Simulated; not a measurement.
Take Pd in the fcc (Cu type) structure (space group Fm-3m, No. 225; a = 3.9455 Å; relaxed with 0.1 eV smearing) as the base. Axes: x, y, z lie along the cube axes.

The values are results of PBE/PAW, no spin-orbit coupling, not measurements.

It is then changed as follows: the cell is stretched by 2.00 % along z with no lateral relaxation; the atoms relax in the strained cell.

Q: Predict the stress tensor and what it implies for the stiffness.

A: Stress of the strained cell less that of the base (GPa, compression positive):
```
   -2.7     0.0     0.0
    0.0    -2.7     0.0
    0.0     0.0    -3.8
```

Then −Δσ_ii/ε with ε = 0.0200 gives secant stiffness values (nonlinear terms included at this strain): C33 ≈ 190 GPa, C13 ≈ 137 GPa and C23 ≈ 137 GPa.

Stability against distortions was not tested. The final runs are not spin-polarised. Pd lies near a magnetic instability that expansion can trigger; it was not tested.
